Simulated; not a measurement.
We consider spinel HgCr2O4, described by RPBE (plane waves, PAW).

Settings: plane-wave cutoff 520 eV, 8×8×8 k mesh, Fermi–Dirac smearing 0.01 eV, spin-polarised with parallel moments, scalar-relativistic PAW data made under PBE.

Pressure at four volumes; x = ln(V/12.405 Å³). One pressure is withheld.

| V (Å³/atom) | x | P (GPa) |
|---|---|---|
| 11.909 | -0.0408 | ? |
| 12.157 | -0.0202 | 3.04 |
| 12.405 | 0.0000 | 0.00 |
| 12.901 | 0.0392 | -5.13 |

Question: Pass a parabola P(x) through the three rows shown, estimate the bulk modulus and its pressure derivative near zero pressure, and predict the withheld pressure.

Answer: Slopes between the rows: (0.00 − (3.04))/(0.0000 − (-0.0202)) = -150.50 and (-5.13 − (0.00))/(0.0392 − (0.0000)) = -130.87 GPa. Their difference over the span 0.0594 is c = 19.63/0.0594 = 330.5 GPa, so P(x) = 3.04 + (-150.50)(x − (-0.0202)) + 330.5 (x − (-0.0202))(x − (0.0000)). At the middle row B = −dP/dx = −[-150.50 + 330.5 × 0.0202] = 143.8 GPa, and B′ = dB/dP = 2c/B = 4.6. At x = -0.0408 the parabola gives 6.42 GPa; the run gives 6.45 GPa. The Birch–Murnaghan fit to the energies at all volumes has B0 = 143 GPa and B′ = 4.7.

Note: the magnetic order was assumed, not searched for or taken from measurement; the volume lies 8 % above that of the published cell; functionals without U or exact exchange can leave correlated insulators metallic, so the missing gap need not be real.

Spin–orbit coupling is not included; it can open a gap where bands touch, and shift volumes and moduli.
